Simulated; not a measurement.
Take MgSe in the rock salt structure (space group Fm-3m, No. 225; a = 5.450 Å) as the base. Axes: x, y, z lie along the cube axes.

Method: PBEsol (PAW; 420 eV plane waves; no spin-orbit coupling).

Before the change:

| Quantity | Value |
|---|---|
| Band gap | 1.78 eV |

It is then changed as follows: uniaxial strain ε_zz = +2.00 %, all other strain components held at zero, atoms relaxed at fixed cell.

Q: What happens to the stress, band gap and hole mass?

A: The stress (xx, yy, zz, yz, xz, xy; compression positive) is (-0.64, -0.64, -2.25, 0.00, 0.00, 0.00) GPa; the band gap decreases by 0.12 eV (1.78 eV → 1.66 eV); the hole mass is 0.15 mₑ along z, 0.81 mₑ across (at Γ).

Effective masses come from finite differences of ±0.01 Å⁻¹. No phonon test of stability was made.
